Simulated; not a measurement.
Band offset of ZnS/ZnSe (001) on ZnS by the potential line-up, from a (001) superlattice of 6 double layers of ZnS and 6 of ZnSe (both in the zinc blende type), in-plane lattice that of ZnS strained by +2 %; the cell holds Zn12S6Se6. Offsets are the edge of ZnSe less that of ZnS.

Values marked by level come from PBE (plane waves to 420 eV, PAW); r2SCAN (plane waves to 500 eV, PAW); HSE06 (plane waves to 420 eV, PAW); HSE06 with spin-orbit coupling (plane waves to 420 eV, PAW). Geometries and values that name no level are of the first. Values not marked SOC have no spin–orbit coupling; PBE gaps are too small against experiment. Its k-point mesh 6×6×1, Fermi–Dirac width 0.01 eV. HSE06 ran on meshes of its own (4×4×1, 5×5×4, 4×4×3); its edges and gaps are taken over the mesh and over extra points off it, mostly where PBE has its edges.

| quantity (eV) | ZnS | ZnSe |
|---|---|---|
| valence edge over the bulk's mean potential (HSE06) | 1.411 | 1.069 |
| conduction edge over the same (HSE06) | 4.461 | 3.343 |

In the superlattice the mean electrostatic potential energy in ZnSe lies +0.905 eV against that in ZnS (PBE).

**Question.** Work out the offsets and the type of alignment.

**Answer.** Valence: 1.069 − (1.411) + (+0.905) = +0.56 eV. Conduction: 3.343 − (4.461) + (+0.905) = -0.21 eV. The junction is type I (straddling).
